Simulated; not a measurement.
Consider the following.

```
CELL_PARAMETERS angstrom
      0.05143     3.19997     3.18522
      3.19997     0.05143     3.18522
      3.25140     3.25140     0.00000
ATOMIC_POSITIONS crystal
  Sn 0.00000 0.00000 0.00000
  Te 0.50000 0.50000 0.50000
```

These are r2SCAN with spin-orbit coupling, rigid bands (plane waves, PAW) values and carry that method's errors. Condition of this run: uniaxial stress along [110] of -1 GPa (compression positive) (the target of the relaxation). Geometry: cell and atoms relaxed with r2SCAN, then loaded as said.

Problem. Is this a good metal at this level?

Solution. No. No gap is resolved, and few carriers conduct, as in a semimetal or a zero-gap semiconductor. N(E_F) = 0.0127 states/eV a cell at 300 K and the Drude plasma energy along the Cartesian x and y axes is 0.37 eV, far under that of a simple or noble metal.
